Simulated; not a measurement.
The parent structure is PtAs$_{2}$ (space group Pa-3, No. 205; a = 5.980 Å). Axes: x, y, z lie along the cube axes.

All numbers come from Kohn–Sham DFT with the PBEsol functional, run with PAW and 420 eV plane waves, no spin-orbit coupling, earlier PAW set.

Perturbation: uniaxial strain ε_yy = −1.06 %, all other strain components held at zero, atoms relaxed at fixed cell.

**Question.** Predict the stress tensor and what it implies for the stiffness.

**Answer.** Stress of the strained cell less that of the base (GPa, compression positive):
```
   0.79    0.00    0.00
   0.00    3.56    0.00
   0.00    0.00    0.78
```

Then −Δσ_ii/ε with ε = -0.0106 gives relaxed-ion elastic constants: C22 ≈ 336 GPa, C12 ≈ 74 GPa and C23 ≈ 74 GPa.

No phonon test of stability was made.
